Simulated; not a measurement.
## A computed series for InHO2: pressure series

The parent structure is InHO2 (space group Pmn2_1, No. 31; a = 3.2918 Å, b = 4.5634 Å, c = 5.2942 Å).

Cell and atoms are relaxed at each pressure.

Levels (PAW): PBEsol (420 eV, no spin-orbit coupling); HSE06 (420 eV, without spin-orbit coupling).

```
pressure (GPa)  band gap, PBEsol (eV)  band gap, HSE06 (eV)
--------------  ---------------------  --------------------
-1                               1.93                  3.56
0                                1.99                  3.62
0.3                              2.00                  3.64
3                                2.11                  3.79
5                                   ?                     ?
7.5                              2.26                  3.98
```

Fit E_g = E₀ + αP + βP² to the rows shown and predict the withheld row.

Least squares on the printed values gives 

- PBEsol: E₀ = 1.98 eV, α = 47.5 meV/GPa, β = -1.4 meV/GPa² (largest residual 0.01 eV); this predicts 2.19 eV, and the run gives 2.18 eV, in agreement
- HSE06: E₀ = 3.62 eV, α = 61.2 meV/GPa, β = -1.8 meV/GPa² (largest residual 0.00 eV); this predicts 3.88 eV, and the run gives 3.88 eV, in agreement.

Single points use the geometry relaxed with PBEsol. Load acts through the strain it causes; cell and atoms are relaxed under it. No phonon test of stability was made. No other phases were tried under pressure.
